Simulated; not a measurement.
## MoP (0 0 1) on silicon (1 1 1) (film strained to the substrate, started from cuts of the bulks and a machine-learned relaxation)

A periodic stack without vacuum, MoP (0 0 1) on silicon (1 1 1) (film strained to the substrate, started from cuts of the bulks and a machine-learned relaxation): substrate slab Si30, film Mo12P12, surface cells [[1, -2], [1, 1]] and [[0, -2], [2, 2]], film strained by +3.3 and +3.3 %, outermost planes Si/Si and P/Mo as cut, which need not be the usual terminations and can put a slab off its formula.

The start was prepared with a machine-learned potential, and the result is one local minimum, with the in-plane cell held and forces under 0.04 eV/Å; the film can end far from its bulk form.

Level of theory: PBE (plane waves to 420 eV, PAW). No spin–orbit coupling; the runs are not spin-polarised; PBE gaps are too small against experiment. Its k-point mesh 5×5×1, Fermi–Dirac width 0.05 eV.

The interface area is 38.9 Å² and the period is 26.01 Å. The gaps between the outermost planes at the two interfaces is 1.41 and 1.66 Å and the Mo–Si contacts across the interfaces within 1.22 times the sum of covalent radii is 9, mean 2.57 Å. The P–Si contacts across the interfaces within 1.22 times the sum of covalent radii is 5, mean 2.30 Å.

```
CELL_PARAMETERS angstrom
      6.69887     0.00033     0.08046
     -3.34935     5.80159    -0.07151
     -0.53179     1.95166    25.99961
ATOMIC_POSITIONS crystal
  Si 0.94837 0.28007 0.02980
  Si 0.64858 0.60141 0.03108
  Si 0.43068 0.80290 0.03192
  Si 0.98619 0.21474 0.11807
  Si 0.66087 0.55380 0.12049
  Si 0.33515 0.87036 0.11651
  Si 0.99094 0.53908 0.14907
  Si 0.66002 0.87315 0.15266
  Si 0.32206 0.20101 0.14415
  Si 0.98015 0.51331 0.24001
  Si 0.64878 0.84531 0.24243
  Si 0.31153 0.17407 0.23698
  Si 0.97935 0.83577 0.27130
  Si 0.64104 0.16922 0.26994
  Si 0.30902 0.49969 0.26893
  Si 0.96649 0.80651 0.36235
  Si 0.62990 0.13881 0.36097
  Si 0.29833 0.47461 0.36009
  Si 0.96385 0.13436 0.39050
  Si 0.62443 0.46073 0.39043
  Si 0.29526 0.79655 0.39327
  Si 0.95437 0.10361 0.48114
  Si 0.61583 0.43372 0.48102
  Si 0.27817 0.76731 0.48559
  Si 0.93961 0.41873 0.51322
  Si 0.61658 0.76111 0.50985
  Si 0.28090 0.09617 0.51621
  Si 0.87491 0.45754 0.60062
  Si 0.75625 0.73654 0.59041
  Si 0.14827 0.00717 0.60527
  Mo 0.31764 0.04784 0.72641
  Mo 0.81596 0.04600 0.72679
  Mo 0.31056 0.54945 0.72406
  Mo 0.81935 0.54638 0.72680
  P  0.14819 0.22857 0.66789
  P  0.66038 0.22830 0.66899
  P  0.13835 0.70616 0.65960
  P  0.65424 0.72892 0.67154
  Mo 0.29848 0.01233 0.84662
  Mo 0.79967 0.01082 0.84575
  Mo 0.30138 0.51289 0.84548
  Mo 0.80307 0.50977 0.84556
  P  0.14488 0.19679 0.78618
  P  0.63736 0.19491 0.78677
  P  0.14492 0.70201 0.78589
  P  0.64007 0.69328 0.78625
  Mo 0.29030 0.96712 0.96381
  Mo 0.77239 0.97057 0.96557
  Mo 0.29133 0.48931 0.96593
  Mo 0.79611 0.46478 0.96385
  P  0.12404 0.16185 0.90750
  P  0.62165 0.15516 0.90784
  P  0.12987 0.66179 0.90800
  P  0.62988 0.65660 0.90487
```
